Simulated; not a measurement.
## What uniaxial strain ε_zz = +1.50 % does to BAs

The reference is BAs in the zinc blende structure (space group F-43m, No. 216; a = 4.7839 Å). Axes: x, y, z lie along the cube axes.

It is then changed as follows: uniaxial strain ε_zz = +1.50 %, all other strain components held at zero, atoms relaxed at fixed cell.

Computed with an electronic-structure code, r2SCAN, PAW, cutoff 500 eV, no spin-orbit coupling. Γ-centred 12×12×12 mesh, Fermi–Dirac width 0.05 eV.

The volume per atom rises by 0.205 Å³ (13.69 Å³ → 13.89 Å³) and the space group becomes I-4m2 (No. 119) (base: F-43m (No. 216)). The shortest interatomic distance grows by 0.0104 Å, from 2.071 Å to 2.082 Å and the energy goes up by 2.7 meV/atom. The pressure (mean of the normal stresses, compression positive) goes from zero to -2.03 GPa and the band gap shrinks by 0.10 eV (1.38 eV → 1.28 eV). The gap character comes out as indirect, Γ → Γ–X (82 % along) and the smallest direct gap decreases by 0.10 eV, from 3.44 eV to 3.34 eV. The electron mass changes from 1.1 mₑ along k, 0.21 mₑ across (off the special points) to 1.0 mₑ along k, 0.21 mₑ across (off the special points) and the valence-band top at Γ (three highest levels, from the VBM) goes from 0.00, 0.00, 0.00 eV to 0.00, 0.00, -0.15 eV. The valley order (the lowest conduction-band minima on the path, energy above the VBM, named in the base's zone) goes from a point along ⟨100⟩, about 1.0 Å⁻¹ from Γ 1.38 eV to a point along [010] (and, by symmetry, [100]), about 1.1 Å⁻¹ from Γ 1.28 eV; a point along [001], about 1.1 Å⁻¹ from Γ 1.48 eV and the stress (xx, yy, zz, yz, xz, xy; compression positive) is (-0.92, -0.92, -4.26, 0.00, 0.00, 0.00) GPa.

Final structure:

```xyz
2
Lattice="0.0000 2.3919 2.4278 2.3919 0.0000 2.4278 2.3919 2.3919 0.0000" Properties=species:S:1:pos:R:3 pbc="T T T"
B      0.0000     0.0000     0.0000
As     1.1960     1.1960     1.2139
```

Masses are band curvatures over ±0.01 Å⁻¹ around the edge. Along k means along the line from Γ to the band edge. Valley positions are those of the nearest points on the band path, whose spacing is no finer than the shift from 1.0 to 1.1 Å⁻¹, so that shift is not resolved. Stability against distortions was not tested. Labels are those of the standard path for the cell's own space group.
